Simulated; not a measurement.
A geometry from early in the relaxation of a constructed model of the (100) surface of rock-salt TiN, a layer of Co, one atom over each Ti (bottom of the slab: a bare face, its two planes held).

```xyz
13
Lattice="3.0030 0.0000 0.0000 0.0000 3.0030 0.0000 0.0000 0.0000 30.0000" Properties=species:S:1:pos:R:3 pbc="T T T"
N      0.0000     0.0000     8.2014
Ti     1.5015     1.5015     8.2014
N      1.5015     1.5015    10.3248
Ti     0.0000     0.0000    10.3248
N      0.0000     0.0000    12.4636
Ti     1.5015     1.5015    12.4522
N      1.5015     1.5015    14.5651
Ti     0.0000     0.0000    14.6051
N      0.0000     0.0000    16.7540
Ti     1.5015     1.5015    16.7001
N      1.5015     1.5015    18.8077
Ti     0.0000     0.0000    18.8555
Co     0.0000     0.0000    21.4079
```

Set-up: 13 atoms, 13.6 Å thick at the start with caps and adatoms (thin: gaps and levels are the slab's own); mesh 12x12x1; 0.1 eV smearing; dipole correction on; one frame; start symmetry kept, larger cells not searched; spin-polarised, no spin-orbit, no U.

Task: Which of the free atoms feel forces over three tenths of the largest in PBE, and what are they? Held atoms (counted from 1): 1, 2, 3, 4.

Result: 

| atom | Fx (eV/Å) | Fy | Fz |
|---|---|---|---|
| Ti12 | 0.00 | 0.00 | 0.30 |
| N9 | 0.00 | 0.00 | -0.22 |
| N11 | 0.00 | 0.00 | -0.19 |
| Ti10 | 0.00 | 0.00 | 0.13 |
| Ti6 | 0.00 | 0.00 | 0.10 |
